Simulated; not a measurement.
A geometry from early in the relaxation of a constructed model of the (111)B surface of 3C silicon carbide, C-terminated, (√3x√3)R30° Si adatom at T4 (bottom of the slab: 3 H on 3 bottom sites).

Host crystal: 3C silicon carbide, with a band gap (PBE, scalar-relativistic without spin-orbit coupling).

```xyz
28
Lattice="4.6457 2.6822 0.0000 -4.6457 2.6822 0.0000 0.0000 0.0000 27.5000" Properties=species:S:1:pos:R:3 pbc="T T T"
Si    -1.5486     0.8941     9.5368
Si     1.5486     0.8941     9.5368
Si     0.0000     3.5763     9.5368
C     -3.0971     1.7881    10.1690
C      0.0000     1.7881    10.1690
C      3.0971     1.7881    10.1690
Si    -3.0971     1.7881    12.0656
Si     0.0000     1.7881    12.0656
Si     3.0971     1.7881    12.0656
C      0.0000     0.0000    12.6978
C     -1.5486     2.6822    12.6978
C      1.5486     2.6822    12.6978
Si     0.0000     0.0000    14.5944
Si    -1.5486     2.6822    14.5944
Si     1.5486     2.6822    14.5944
C     -1.5486     0.8941    15.2266
C      1.5486     0.8941    15.2266
C      0.0000     3.5763    15.2266
Si    -1.5486     0.8941    17.1232
Si     1.5486     0.8941    17.1232
Si     0.0000     3.5763    17.1232
C     -3.0971     1.7881    17.7554
C      0.0000     1.7881    17.7554
C      3.0971     1.7881    17.7554
H     -1.5486     0.8941     8.0568
H      1.5486     0.8941     8.0568
H      0.0000     3.5763     8.0568
Si    -1.5486     0.8941    19.4432
```

Set-up: 28 atoms, 11.4 Å thick at the start with caps and adatoms (thin: gaps and levels are the slab's own); mesh 6x6x1; 0.025 eV smearing; dipole correction on; one frame; start symmetry kept, larger cells not searched; spin-polarised, no spin-orbit, no U.

Task: Which of the free atoms feel forces over three tenths of the largest in PBE, and what are they? Held atoms (counted from 1): 1, 2, 3, 4, 5, 6.

Result: 

```json
[
 {"atom": "Si20", "Fx (eV/Å)": "0.00", "Fy": "0.00", "Fz": "2.24"},
 {"atom": "Si21", "Fx (eV/Å)": "0.00", "Fy": "0.00", "Fz": "2.24"},
 {"atom": "Si28", "Fx (eV/Å)": "0.00", "Fy": "0.00", "Fz": "-1.61"},
 {"atom": "C22", "Fx (eV/Å)": "1.27", "Fy": "-0.73", "Fz": "-0.21"},
 {"atom": "C23", "Fx (eV/Å)": "-1.27", "Fy": "-0.73", "Fz": "-0.21"},
 {"atom": "C24", "Fx (eV/Å)": "0.00", "Fy": "1.46", "Fz": "-0.21"},
 {"atom": "Si19", "Fx (eV/Å)": "0.00", "Fy": "0.00", "Fz": "-1.34"},
 {"atom": "C16", "Fx (eV/Å)": "0.00", "Fy": "0.00", "Fz": "-0.87"}
]
```
